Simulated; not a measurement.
```xyz
40
Lattice="4.0264 0.0000 0.0000 0.0000 4.0264 0.0000 0.0000 0.0000 33.3444" Properties=species:S:1:pos:R:3 pbc="T T T"
Sr     0.0000     0.0000     0.0320
O      2.0132     2.0132    -0.2230
Hf     2.0132     2.0132     2.0920
O      2.0132     0.0000     1.7805
O      0.0000     2.0132     1.7805
Sr     0.0000     0.0000     4.4205
O      2.0132     2.0132     4.0887
Hf     2.0132     2.0132     6.4086
O      2.0132     0.0000     6.1166
O      0.0000     2.0132     6.1166
Sr     0.0000     0.0000     8.7472
O      2.0132     2.0132     8.4096
Hf     2.0132     2.0132    10.7304
O      2.0132     0.0000    10.4394
O      0.0000     2.0132    10.4394
Sr     0.0000     0.0000    13.0572
O      2.0132     2.0132    12.7307
Hf     2.0132     2.0132    15.0293
O      2.0132     0.0000    14.7242
O      0.0000     2.0132    14.7242
K      0.0000     0.0000    17.0944
O      2.0132     2.0132    17.0878
Nb     2.0132     2.0132    19.0897
O      2.0132     0.0000    19.0923
O      0.0000     2.0132    19.0923
K      0.0000     0.0000    21.1114
O      2.0132     2.0132    21.1080
Nb     2.0132     2.0132    23.1195
O      2.0132     0.0000    23.1211
O      0.0000     2.0132    23.1211
K      0.0000     0.0000    25.1315
O      2.0132     2.0132    25.1342
Nb     2.0132     2.0132    27.1483
O      2.0132     0.0000    27.1495
O      0.0000     2.0132    27.1495
K      0.0000     0.0000    29.1462
O      2.0132     2.0132    29.1605
Nb     2.0132     2.0132    31.1977
O      2.0132     0.0000    31.2251
O      0.0000     2.0132    31.2251
```

These are PBE (plane waves to 420 eV, PAW) values and carry that method's errors. Scalar-relativistic, without spin–orbit coupling; the runs are not spin-polarised. Its k-point mesh 9×9×1, Fermi–Dirac width 0.05 eV.

Q: This cell holds two materials in layers. Name them, and say how strained bulk SrHfO3 is on this lattice and whether the cell gives band offsets.

A: A (001) superlattice of 4 unit cells of SrHfO3 and 4 of KNbO3 (both in the cubic perovskite type), in-plane lattice that of KNbO3; the cell holds Sr4O24Hf4K4Nb4 (SrHfO3 and KNbO3 held in this type, which need not be the stable form; untilted, as the cell's symmetry holds it, where a distortion can lie lower; ending in P4mm with a mean c/a of 1.04, so no longer cubic).
```
Item                                                                                                                                                                                     Value
-------------------------------------------------------------------------  -------------------------------------------------------------------------------------------------------------------
strain of bulk SrHfO3 held on this lattice, in plane and along the normal                                                                                                -2.99 %, then +1.43 %
band offsets                                                               not given, since the middle of a layer isn't like its bulk (in SrHfO3 the oxygens shift against the metals along the normal, so this layer is polar, and it is longer along the normal than the strained bulk)
```
